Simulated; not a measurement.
A geometry from early in the relaxation of a constructed model of the (111) surface of fcc Rh, a layer of Mo in place of the second plane (bottom of the slab: a bare face, its two planes held).

```
CELL_PARAMETERS angstrom
      2.70822     0.00000     0.00000
     -1.35411     2.34539     0.00000
      0.00000     0.00000    27.50000
ATOMIC_POSITIONS crystal
  Rh 0.33333 0.66667 0.29636
  Rh 0.66667 0.33334 0.37677
  Rh 0.00000 0.00000 0.45718
  Rh 0.33333 0.66667 0.53759
  Mo 0.66667 0.33334 0.62061
  Rh 0.00000 0.00000 0.70364
```

Slab: 6 atoms, 11.2 Å thick at the start with caps and adatoms (thin: gaps and levels are the slab's own); k 16x16x1, smearing 0.1 eV, dipole-corrected; one frame; symmetry of the start imposed; no spin, no spin-orbit, no U.

Question: Which of the free atoms feel forces over three tenths of the largest in PBE run with an electronic-structure code, and what are they? Held atoms (counted from 1): 1, 2.

Answer: 

```json
[
 {"atom": "Rh6", "Fx (eV/Å)": "0.00", "Fy": "0.00", "Fz": "-1.11"},
 {"atom": "Mo5", "Fx (eV/Å)": "0.00", "Fy": "0.00", "Fz": "0.81"},
 {"atom": "Rh4", "Fx (eV/Å)": "0.00", "Fy": "0.00", "Fz": "0.71"},
 {"atom": "Rh3", "Fx (eV/Å)": "0.00", "Fy": "0.00", "Fz": "-0.54"}
]
```
